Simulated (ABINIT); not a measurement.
# σxx against uniaxial strain in zinc-blende BAs (space group 216): C11 (ABINIT, PBE)

```
CELL_PARAMETERS angstrom
      0.00000     2.40458     2.40458
      2.36851     0.00000     2.40458
      2.36851     2.40458     0.00000
ATOMIC_POSITIONS crystal
  B  0.00000 0.00000 0.00000
  As 0.75000 0.75000 0.75000
```

Level of theory: PBE, norm-conserving pseudopotentials (PseudoDojo nc-sr-05 PBE standard) (plane waves; ABINIT). Settings: pseudos = [B.upf, As.upf]; ecut = 55 Ha; occopt = 3; tsmear = 0.01 eV; ngkpt = 14 14 14; nshiftk = 1; shiftk = 0 0 0; potentials = PseudoDojo nc-sr-05 PBE standard; nband = 14; kptopt = 1; nstep = 80; tolvrs = 1e-10. The cell above is the first row's. The rows stretch one cube axis (x) by the strain ε and hold the other two. Stress is positive in tension. In all rows fractional positions and the k mesh are held.

| ε (%) | σxx (GPa) |
|---|---|
| -1.5 | ? |
| -1.0 | -2.69 |
| -0.5 | -1.33 |
| 0.0 | 0.01 |
| 0.5 | 1.34 |
| 1.0 | 2.65 |
| 1.5 | 3.95 |
| 2.0 | 5.23 |

Taking a parabola for σxx over the 7 complete rows: Least squares gives σxx = 0.011 + 2.6705·ε - 0.0305·ε². Residuals (row less fit): 0.000, 0.002, -0.001, 0.001, -0.001, 0.002, 0.000; standard error 0.002 (degrees of freedom: 4). The slope at ε = 0, 2.6705 GPa per cent, gives C11 ≈ 100 × 2.6705 = 267 GPa, for the static lattice.

Q: Estimate the missing σxx (ε = -1.5); what did the run itself give?

A: σxx = 0.011 + 2.6705 × (-1.5) - 0.0305 × (-1.5)² = -4.063 GPa. The calculation gives -4.07 GPa, 0.007 GPa below the prediction (0.1 % of the range of σxx in the table). The row lies outside the fitted rows, so this is an extrapolation.

Carrying the step between the two nearest rows on in a straight line would have given -4.05, off by 0.02; series whose last step already gives the withheld value aren't shown. The reference cell has the volume at which an earlier scan in this program and functional put its minimum by a fit. The runs keep the symmetry of the cell, so they don't test it for distortions. The unstrained cell stands at a pressure of -0.01 GPa, and the constants belong to that pressure. By symmetry this strain leaves no force on the atoms; the largest in the rows is 0.000 eV/Å. Cutoffs and mesh are single choices, not tested for convergence of this quantity. Series with a scatter that would blur these digits, or in which a gap closes, are not shown. Strain series were run only where this level's volume lies within 10 % of a first guess from the measured size.
